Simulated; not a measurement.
Effect of x(Tl) = 0.5, 10 atoms, Amm2 on PbTiO3

Base system: PbTiO3 (space group P4mm, No. 99; a = 3.860 Å, c = 4.260 Å).

The other end (x = 1) is TiTlO3 (space group P4mm, No. 99; a hypothetical phase, not in the database extracts checked): 12.22 Å³/atom, gap zero; this end may not be an ambient phase.

One thing is altered: Tl replaces 50.0 % of the Pb, ordered in a cell of 10 atoms (starting symmetry Amm2) and fully relaxed.

Method: DFT with PBEsol, PAW potentials and a 420 eV plane-wave cutoff, no spin-orbit coupling. Γ-centred 12×8×8 mesh, Fermi–Dirac width 0.05 eV, for the changed cell.

```json
[
 {"quantity": "density", "base": "7.93 g/cm³", "changed": "8.06 g/cm³", "shift": "+0.13 g/cm³"},
 {"quantity": "band gap", "base": "1.70 eV", "changed": "zero", "shift": "–"},
 {"quantity": "mixing energy (to 0.01 eV only: unlike meshes or grids) (against an end that may be hypothetical)", "base": "–", "changed": "+0.01 eV/atom", "shift": "–"},
 {"quantity": "deviation of the volume from the linear (Vegard-type) interpolation", "base": "–", "changed": "-0.2 %", "shift": "–"}
]
```

Each cell is one ordered arrangement of few atoms, which overstates ordering effects compared with a random alloy. Spin-orbit coupling, missing from the scalar runs, can matter with Pb. No phonon test of stability was made. No Hubbard U is applied, and correlation can decide whether such a compound is a metal. All final runs are without spin polarisation. An odd electron count without spin: Ti2TlPbO6 and TiTlO3.
